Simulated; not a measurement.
# By hand: energy of configuration A over configuration B

This concerns the energy of configuration A over configuration B. The value is E(A) − E(B).

A: a layer of BN (P6₃/mmc), 33 atoms, hexagonal cell of 10.03 Å (87.1 Å²), symmetry P3m1 within 0.02 Å, 2.5 Å thick under 15 Å of vacuum, in-plane vectors held at the crystal's; planes from bottom to top: B16N16 | Cu, its two faces unlike (dipole correction applied); added, foreign or displaced atoms, above the top plane: Cu with no bond to the solid, its nearest contact Cu···B 2.87 Å; spin state with PBE: net moment 1.0 μB a cell.

B: a layer of BN (P6₃/mmc), 33 atoms, hexagonal cell of 10.03 Å (87.1 Å²), symmetry P3m1 within 0.02 Å, 2.2 Å thick under 16 Å of vacuum, in-plane vectors held at the crystal's; planes from bottom to top: B16N16 | Cu, its two faces unlike (dipole correction applied); added, foreign or displaced atoms, above the top plane: Cu bound to 1 N at 2.16 Å; spin state with PBE: net moment 1.0 μB a cell.

Method: PAW, neutral cells at 0 K with nuclei at rest, on structures from PBE+D3(BJ). The program runs with its default PAW set. Larger cells are relaxed from a start prepared with the learned potential CHGNet, on a coarser mesh till forces fall under 0.03 eV/Å, which some starts already meet. The d electrons get no Hubbard U. No search over spin orders was made beyond those shown. Cell A has symmetry P3m1 within 0.02 Å and got no random move, so less symmetric positions, which may lie lower, weren't tried. Cell B has symmetry P3m1 within 0.02 Å and got no random move, so less symmetric positions, which may lie lower, weren't tried.

Total energies of the cells in eV, at zero smearing width. They compare only within one column; the weights balance every element.

```tsv
cell	atoms	weight	PBE+D3(BJ)
A: BN(0001) layer with Cu	33	+1	-15303.29277
B: BN(0001) layer with Cu	33	−1	-15303.38655
```

PBE+D3(BJ): (-15303.29277) − (-15303.38655) = 0.094 eV.

What follows from the PBE+D3(BJ) value: With equal degeneracies and no entropy terms, the ratio of A to B in equilibrium is exp(−ΔE/k_BT) with ΔE = 0.094 eV: 0.026 at 300 K and 0.34 at 1000 K.
